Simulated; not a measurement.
Take AlP in the zinc blende structure (space group F-43m, No. 216; a = 5.4786 Å) as the base.

All numbers come from plane-wave PAW DFT at the r2SCAN level (unnamed code 500 eV), no spin-orbit coupling.

For the base:

| Quantity | Result |
|---|---|
| Band gap | 1.93 eV |
| Electron mass | 0.76 mₑ along k, 0.25 mₑ across (at X) |

The change: every P is replaced by As, then cell and atoms are relaxed.

Q: Predict the new band gap.

A: The band gap decreases by 0.11 eV (1.93 eV → 1.82 eV).

Q: What does the calculation give for the electron mass after the change?

A: The electron mass goes from 0.76 mₑ along k, 0.25 mₑ across (at X) to 0.82 mₑ along k, 0.24 mₑ across (at X).

Effective masses come from finite differences of ±0.01 Å⁻¹. Along k means along the line from Γ to the band edge. Whether these cells are dynamically stable was not tested.
